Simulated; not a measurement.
Take InSb in the zinc blende structure (space group F-43m, No. 216; a = 6.556 Å) as the base. Axes: x, y, z lie along the cube axes.

Computed with r2SCAN, without spin-orbit coupling.

Base values:

| Quantity | Result |
|---|---|
| Pressure | 0.0 GPa |
| Valley order | Γ 0.02 eV; L along ⟨111⟩ 0.77 eV; a point along ⟨100⟩, about 0.8 Å⁻¹ from Γ 1.48 eV |

It is then changed as follows: uniaxial strain ε_zz = −1.50 %, all other strain components held at zero; the atoms relax in the strained cell.

Problem. Estimate the effect on the pressure.

Solution. The pressure (mean of the normal stresses, compression positive) goes from zero to 0.7 GPa.

Problem. Predict the new valley order.

Solution. The valley order (the lowest conduction-band minima on the path, energy above the VBM, named in the base's zone) becomes Γ 0.06 eV; L along [1-11] 0.75 eV; a point along [001], about 0.8 Å⁻¹ from Γ 1.33 eV; a point along [100], about 0.8 Å⁻¹ from Γ 1.45 eV (base: Γ 0.02 eV; L along ⟨111⟩ 0.77 eV; a point along ⟨100⟩, about 0.8 Å⁻¹ from Γ 1.48 eV).

Problem. What happens to the energy relative to the base?

Solution. The energy rises by 1.6 meV/atom.

With Sb present, leaving out spin-orbit coupling can change the band edges. The levels and masses belong to the bands next to the band gap. Stability against distortions was not tested. All final runs are without spin polarisation.
